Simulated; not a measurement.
YN, response to strain

Consider YN in the rock salt structure (space group Fm-3m, No. 225; a = 4.8198 Å). Axes: x, y, z lie along the cube axes.

Strains are applied to the cell and any free atomic positions relax; under biaxial strain the out-of-plane vector relaxes too.

The values are results of Kohn–Sham DFT with the LDA functional, run with PAW and 420 eV plane waves, without spin-orbit coupling, not measurements.

Candidates:
(a) biaxial strain −1.00 %, plane normal [001], relaxed out of plane
(b) biaxial strain +2.00 %, plane normal [001], relaxed out of plane
(c) biaxial strain −2.50 %, plane normal [001], relaxed out of plane
(d) biaxial strain −3.00 %, plane normal [001], relaxed out of plane

Notes on the quantities. energy relative to the base: free energy F.

### Question
Order them by energy relative to the base, lowest first.

### Answer
(a) biaxial strain −1.00 %, plane normal [001], relaxed out of plane (+3.8 meV/atom), (b) biaxial strain +2.00 %, plane normal [001], relaxed out of plane (+14 meV/atom), (c) biaxial strain −2.50 %, plane normal [001], relaxed out of plane (+25 meV/atom), (d) biaxial strain −3.00 %, plane normal [001], relaxed out of plane (+37 meV/atom)

The mesh was chosen for an insulator and is coarse for the gapless case. Whether these cells are dynamically stable was not tested. The final runs are not spin-polarised.
